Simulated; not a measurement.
This concerns the formation energy of FeC16 (C2/m) from the elements. Reaction: Fe (bcc) + 16 C (graphite) → FeC16 (C2/m). Negative: the products are lower in energy. The value is per atom of the solid.

FeC16 (C2/m), 17 atoms in the cell; this is a structure built by hand that this text hasn't matched to a measured one; spin state with PBE: no moments, k-point mesh 8×8×5 on the run's own vectors.
```xyz
17
Lattice="-4.2913 2.4775 -0.0027 -4.2913 -2.4775 -0.0027 -1.4260 0.0000 6.6737" Properties=species:S:1:pos:R:3 pbc="T T T"
C      0.0044     0.0000     0.1068
C     -1.4205     0.0000     0.1069
C     -8.5804     0.0000     3.3953
C     -1.4227     0.0000     3.3974
C     -2.1331    -1.2340     0.1048
C     -3.5689    -1.2341     0.1042
C     -6.4265     1.2435     3.3969
C     -3.5711    -1.2340     3.3990
C     -2.1331     1.2340     0.1048
C     -3.5689     1.2341     0.1042
C     -6.4265    -1.2435     3.3969
C     -3.5711     1.2340     3.3990
C     -4.2814     0.0000     0.1064
C     -5.7064     0.0000     0.1032
C     -4.2836     0.0000     3.3969
C     -5.7085     0.0000     3.3969
Fe    -7.1434     0.0000     1.7492
```

Fe (bcc, Im-3m), 1 atom in the cell; spin state with PBE: net moment 2.1 μB a cell, k-point mesh 30×30×30 on the run's own vectors. Conventional cell: a = b = c = 2.807 Å, α = β = γ = 90.00°.

C (graphite, P6₃/mmc), 4 atoms in the cell, k-point mesh 18×18×6 on the run's own vectors. Conventional cell: a = b = 2.465 Å, c = 6.742 Å, α = β = 90.00°, γ = 120.00°.

All numbers come from an electronic-structure code, plane waves with PAW, the program's default PAW set, cutoff 420 eV, 500 eV for r2SCAN. The structures are at rest with PBE+D3(BJ); other levels are single points on them. Neutral cells; Fermi-Dirac smearing of at most 0.10 eV in the solids, energies taken to zero width. The lattices are those relaxed with PBE+D3(BJ), so at other levels the solids can be strained, which adds to the spread. Larger cells are relaxed on a coarser mesh till forces fall under 0.03 eV/Å, which some starts already meet. A dispersion term (D3(BJ), or D4 for r2SCAN) was computed beside these levels and is taken off wherever the name lacks it. Static lattices, no vibrational contributions. Cells are local rest points, mostly with their start's symmetry. Spin states are those reached from the starting moments, not proven ground states. The state moves with the level: Fe (bcc) has a net moment of 2.6 μB with r2SCAN+D4 and 2.1 μB with PBE.

Estimate the value that PBE+D3(BJ) returns for this input.

0.16 eV/atom, for Fe (bcc) + 16 C (graphite) → FeC16 (C2/m).

What do the other levels give, and how wide is the spread?


| Level | value (eV/atom) | less PBE+D3(BJ) |
|---|---|---|
| PBE | 0.14 | -0.02 |
| r2SCAN+D4 | 0.18 | 0.02 |

The levels shown span 0.04 eV/atom, from PBE (0.14) to r2SCAN+D4 (0.18).
